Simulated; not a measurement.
A 49-atom cell of O interstitial in TiSi2 (Fddd), charge 0, off equilibrium (a step of a relaxation). Method: PBE, PAW (plane waves to 420 eV). 4×5×4 shifted k-points, no spin polarisation. The relaxation began from host sites. No random moves were made, so the site's symmetry is held. Other starts of this defect can end lower.

```
49
Lattice="9.610 0.000 0.000 0.000 8.265 0.000 0.000 0.000 8.567" Properties=species:S:1:pos:R:3 pbc="T T T"
Ti     0.000     0.000     4.283
Ti     0.000     4.132     0.000
Ti     1.201     2.066     6.425
Ti     1.201     6.198     2.142
Ti     2.402     0.000     0.000
Ti     2.402     4.132     4.283
Ti     3.604     2.066     2.142
Ti     3.604     6.198     6.425
Si     0.000     1.348     0.000
Si     0.000     2.785     4.283
Si     0.000     5.480     4.283
Si     0.000     6.917     0.000
Si     1.201     0.718     2.142
Si     1.201     3.414     2.142
Si     1.201     4.851     6.425
Si     1.201     7.546     6.425
Si     2.402     1.348     4.283
Si     2.402     2.785     0.000
Si     2.402     5.480     0.000
Si     2.402     6.917     4.283
Si     3.604     0.718     6.425
Si     3.604     3.414     6.425
Si     3.604     4.851     2.142
Si     3.604     7.546     2.142
Ti     4.805     0.000     4.283
Ti     4.805     4.132     0.000
Ti     6.006     2.066     6.425
Ti     6.006     6.198     2.142
Ti     7.208     0.000     0.000
Ti     7.208     4.132     4.283
Ti     8.409     2.066     2.142
Ti     8.409     6.198     6.425
Si     4.805     1.348     0.000
Si     4.805     2.785     4.283
Si     4.805     5.480     4.283
Si     4.805     6.917     0.000
Si     6.006     0.718     2.142
Si     6.006     3.414     2.142
Si     6.006     4.851     6.425
Si     6.006     7.546     6.425
Si     7.208     1.348     4.283
Si     7.208     2.785     0.000
Si     7.208     5.480     0.000
Si     7.208     6.917     4.283
Si     8.409     0.718     6.425
Si     8.409     3.414     6.425
Si     8.409     4.851     2.142
Si     8.409     7.546     2.142
O      0.000     0.000     1.103
```

Which atoms (counted from 1) feel the largest forces, and how much energy is released by the end of this relaxation?


```
atom     Fx     Fy     Fz  size (eV/Å)
----  -----  -----  -----  -----------
Si12   0.21  -3.85  -3.16         4.99
Si9   -0.21   3.85  -3.16         4.99
Si13   2.89   1.77   3.42         4.82
Si48  -2.89  -1.77   3.42         4.82
O49    0.00   0.00  -1.65         1.65
```
Relaxation lowers the energy by 3.06 eV.
